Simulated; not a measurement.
# Worked sum: energy change on adding Cs to slab B from Cs (bcc)

Consider the energy change on adding Cs to slab B from Cs (bcc). Reaction: cell B + Cs (bcc) → cell A. The sign is products less reactants.

A: a slab of Pt (fcc, Fm-3m) cut along (111), 13 atoms, hexagonal cell of 4.86 Å (20.5 Å²), symmetry P31m, 9.8 Å thick under 16 Å of vacuum, in-plane vectors held at the crystal's; planes from bottom to top: Pt3 × 4 | Cs, its two faces unlike (dipole correction applied); added, foreign or displaced atoms, above the top plane: Cs bound to 3 Pt at 3.34 Å; against B it holds Cs more, on a cell with three atoms a plane. Spin state of A with PBE: run without spin.

B: a slab of Pt (fcc, Fm-3m) cut along (111), 12 atoms, hexagonal cell of 4.86 Å (20.5 Å²), symmetry P-3m1, 6.9 Å thick under 16 Å of vacuum, in-plane vectors held at the crystal's; planes from bottom to top: Pt3 × 4; all atoms within 0.5 Å of the crystal's sites, so no reconstruction; spin state with PBE: run without spin.

The program with PAW potentials; structures come from PBE relaxations, nuclei static, no net charge. The program runs with its PAW set soft_1. A dispersion term (D3(BJ), or D4 for r2SCAN) was computed beside these levels and is taken off wherever the name lacks it. The runs are scalar-relativistic, without spin-orbit coupling. Cell A has symmetry P31m and got no random move, so less symmetric positions, which may lie lower, weren't tried.

Total energies of the cells in eV, at zero smearing width. They compare only within one column; the weights balance every element.

| cell | atoms | weight | PBE |
|---|---|---|---|
| A: Pt(111) slab with Cs | 13 | +1 | -155965.18778 |
| B: Pt(111) slab | 12 | −1 | -150292.72769 |
| Cs (bcc) | 1 | −1 | -5670.90621 |

PBE: (-155965.18778) − (-150292.72769) − (-5670.90621) = -1.554 eV.

What follows from the PBE value: Per mole of the reaction as written, -1.554 eV × 96.485 = -149.9 kJ.
